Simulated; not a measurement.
Base system: Bi in the A7 type structure (space group R-3m, No. 166; a = 4.534 Å, c = 11.654 Å (hexagonal axes)).

(Cell as relaxed with PBE-D3(BJ).)

Levels (PAW, earlier PAW set): PBE-D3(BJ) (420 eV, spin-orbit coupling left out); r2SCAN+rVV10 (500 eV, no spin-orbit coupling).

Each level relaxes its own structure.

```
base                 PBE-D3(BJ)  r2SCAN+rVV10
-------------------  ----------  ------------
volume per atom        34.57 Å³      35.49 Å³
lattice parameter a     4.534 Å       4.522 Å
band gap                   zero          zero
```

The change: full substitution Bi → Ni, then cell and atoms are relaxed.

```
quantity                          PBE-D3(BJ)  r2SCAN+rVV10
-----------------------------  -------------  ------------
shortest interatomic distance        2.459 Å           ___
largest site moment                  0.65 μB           ___
magnetic state                 ferromagnetic           ___
```

Task: Given the PBE-D3(BJ) results, estimate those of r2SCAN+rVV10.

Result: 
- shortest interatomic distance, r2SCAN+rVV10: 2.452 Å
- largest site moment, r2SCAN+rVV10: 0.80 μB
- magnetic state, r2SCAN+rVV10: ferromagnetic

PBE-D3(BJ)'s shortest interatomic distance lies 0.0075 Å above r2SCAN+rVV10's (0.3 %); PBE-D3(BJ)'s largest site moment lies 0.15 μB below r2SCAN+rVV10's; the two agree on the magnetic state. Neither level is exact; r2SCAN+rVV10 is the comparison here, not a measurement.

The magnetic state is the one reached from ferromagnetic starting moments; real face-centred cubic nickel is a ferromagnet too. In the Bi base, leaving out spin-orbit coupling can change the band edges. Stability against distortions was not tested. On relaxing, Ni left the A7 type and became face-centred cubic (Fm-3m) at both levels.
